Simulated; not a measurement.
```xyz
28
Lattice="4.1902 0.0000 0.0000 0.0000 5.9253 0.0000 0.0000 0.0000 30.5579" Properties=species:S:1:pos:R:3 pbc="T T T"
Al     0.0000    -0.2223    -0.1056
Sb     2.0951     1.3327     0.0239
Al     2.0951     2.6913     2.2913
Sb     0.0000     4.2757     2.1902
Al     0.0000    -0.2796     4.4977
Sb     2.0951     1.3000     4.5507
Al     2.0951     2.6968     6.8090
Sb     0.0000     4.2780     6.8090
Al     0.0000    -0.2796     9.1203
Sb     2.0951     1.3000     9.0674
Al     2.0951     2.6913    11.3267
Sb     0.0000     4.2757    11.4279
Al     0.0000    -0.2223    13.7236
Sb     2.0951     1.3327    13.5942
Cd     2.0951     3.0738    15.7381
S      0.0000     4.6263    15.7688
Cd     0.0000     0.2520    17.8843
S      2.0951     1.7141    17.9185
Cd     2.0951     3.2037    20.0075
S      0.0000     4.6820    19.9745
Cd     0.0000     0.2301    22.0880
S      2.0951     1.7113    22.0880
Cd     2.0951     3.2037    24.1685
S      0.0000     4.6820    24.2014
Cd     0.0000     0.2520    26.2917
S      2.0951     1.7141    26.2574
Cd     2.0951     3.0738    28.4378
S      0.0000     4.6263    28.4071
```

Level of theory: PBE (plane waves to 420 eV, PAW). No spin–orbit coupling; with elements this heavy it can move edges by tenths of an eV. Its k-point mesh 6×4×1, Fermi–Dirac width 0.01 eV.

**Question.** This cell holds two materials in layers. Name them, and give its gap.

**Answer.** A (110) superlattice of 7 layers of AlSb and 7 of CdS (both in the zinc blende type), in-plane lattice that of CdS; the cell holds Al7Sb7Cd7S7 (CdS held in this type, which need not be the stable form).
* **strain of bulk AlSb held on this lattice, in plane and along the normal**: -4.81 %, then +3.55 %
* **PBE gap of the superlattice over the mesh and listed points off it**: under 0.05 eV, a closing that PBE's small gaps can cause
